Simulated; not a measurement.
Starting structure for the (113) surface of silicon, from a spin-polarised start, 1 pair of surface atoms bonded, no caps (bottom of the slab: built like the top, H on every dangling bond, free).

```xyz
40
Lattice="7.7357 0.0000 0.0000 1.9339 6.4141 0.0000 0.0000 0.0000 31.5000" Properties=species:S:1:pos:R:3 pbc="T T T"
Si     0.7795     0.0000     9.4800
Si     3.0883     0.0000     9.4800
Si     3.8679     2.3324     9.8923
Si     7.7357     2.3324     9.8923
Si     1.9339     2.9155    11.1293
Si     5.8018     2.9155    11.1293
Si     5.8018     5.2479    11.5416
Si     1.9339     5.2479    11.5416
Si     3.8679     5.8310    12.7785
Si     7.7357     5.8310    12.7785
Si     5.8018     1.7493    13.1909
Si     1.9339     1.7493    13.1909
Si     3.8679     2.3324    14.4278
Si     7.7357     2.3324    14.4278
Si     7.7357     4.6648    14.8401
Si     3.8679     4.6648    14.8401
Si     5.8018     5.2479    16.0771
Si     1.9339     5.2479    16.0771
Si     7.7357     1.1662    16.4894
Si     3.8679     1.1662    16.4894
Si     5.8018     1.7493    17.7263
Si     1.9339     1.7493    17.7263
Si     1.9339     4.0817    18.1387
Si     5.8018     4.0817    18.1387
Si     7.7357     4.6648    19.3756
Si     3.8679     4.6648    19.3756
Si     1.9339     0.5831    19.7879
Si     5.8018     0.5831    19.7879
Si     7.7357     1.1662    21.0249
Si     3.8679     1.1662    21.0249
Si     3.8679     3.4986    21.4372
Si     7.7357     3.4986    21.4372
Si     1.9339     4.0817    22.6741
Si     5.8018     4.0817    22.6741
Si     3.0883     0.0000    23.3865
Si     0.7795     0.0000    22.7865
H      2.2960     6.0285     8.1135
H      5.4398     6.0285     8.1135
H      3.8679     3.0611     8.6041
H      7.7357     3.0611     8.6041
```

The numbers are results of PBE (plane waves to 420 eV, PAW), not measurements.

Slab: 40 atoms, 15.3 Å thick at the start with caps and adatoms; k 4x5x1, smearing 0.025 eV, dipole-corrected; 4 atoms held, the rest relaxed; no symmetry held; spin-polarised from one start with parallel moments (other orders not tried), no spin-orbit, no U. Held atoms (counted from 1): 17, 18, 19, 20.

Task: Which atoms move most when this structure relaxes, how far, and what energy is gained?

Result: the energy falls by 1.95 eV. It is one candidate, not shown to be the stable structure of the face. Moves over a fifth of the largest (Å, atoms counted from 1):

| atom | Δx | Δy | Δz |
|---|---|---|---|
| Si34 | -0.07 | 0.36 | -0.48 |
| Si36 | 0.15 | -0.38 | -0.32 |
| H37 | -0.20 | -0.16 | 0.25 |
| Si35 | 0.11 | 0.05 | -0.29 |
| Si33 | 0.08 | -0.13 | 0.27 |
| H38 | 0.13 | -0.17 | 0.20 |
| Si32 | 0.11 | 0.10 | 0.09 |
| Si1 | -0.07 | 0.06 | 0.14 |
| Si2 | 0.04 | 0.03 | 0.13 |

Path of the relaxation:

```
step  E − E_final (eV)  largest force component (eV/Å)
----  ----------------  ------------------------------
1                1.945                           2.188
2                0.670                           1.026
3                0.278                           0.629
4                0.086                           0.351
5                0.018                           0.148
6                0.005                           0.067
8                0.000                           0.018
```
